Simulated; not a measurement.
Bader charge (e) of the atoms of the slab's upper half, from the top down, for the (0001) surface of Bi2Se3 in its 1x1 cell (cut with top plane Se, bottom plane Se), outermost plane spacing 1.57 Å in the ideal cut.

Method: PBE with D3(BJ) dispersion (plane waves to 420 eV, PAW).

Set-up: 10 atoms, Bi4Se6, 16.5 Å thick at the start; mesh 7x7x1; 0.025 eV smearing; dipole correction on; all atoms relaxed; start symmetry kept, larger cells not searched; no spin, no spin-orbit, no U.

### Question
The atoms and their depths (Å) are Se10 0.00, Bi9 1.57, Se8 3.50, Bi7 5.42, Se6 7.00. Give the Bader charge (e) of each.

### Answer
Se10 -0.62, Bi9 1.04, Se8 -0.84, Bi7 1.02, Se6 -0.60.
